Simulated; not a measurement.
Take SrTiO3 in the cubic perovskite structure (space group Pm-3m, No. 221; a = 3.9365 Å) as the base. Axes: x, y, z lie along the cube axes.

Perturbation: uniaxial stress, 8 GPa compression along z; all other stress components relax to zero.

Levels (PAW): PBE (420 eV, no spin-orbit coupling); PBE+SOC (420 eV, with spin-orbit coupling).

The geometry is relaxed with PBE.

PBE lowest conduction level above the VBM at special points: Γ 1.82 eV; Z 2.00 eV; X 2.02 eV; R 3.65 eV
PBE pressure: 2.66 GPa
PBE smallest direct gap: 2.16 eV
PBE gap character: indirect, A → Γ

How does going to PBE+SOC change the lowest conduction level above the VBM at special points, pressure, smallest direct gap and gap character?

The lowest conduction level above the VBM at special points changes from Γ 1.82 eV; Z 2.00 eV; X 2.02 eV; R 3.65 eV to Γ 1.81 eV; Z 2.00 eV; X 2.01 eV; R 3.64 eV; the pressure remains 2.66 GPa; the smallest direct gap shrinks by 0.017 eV to 2.15 eV; the gap character stays indirect, A → Γ.

Single points use the geometry relaxed with PBE. Differences between runs with and without spin-orbit coupling are approximate. Load acts through the strain it causes; cell and atoms are relaxed under it. Stability under load was not tested beyond the relaxation. The runs without spin-orbit coupling are not spin-polarised. Many cubic perovskites are stable only at high temperature; tilts and polar distortions were not tested. k-point labels follow each cell's own Brillouin zone.
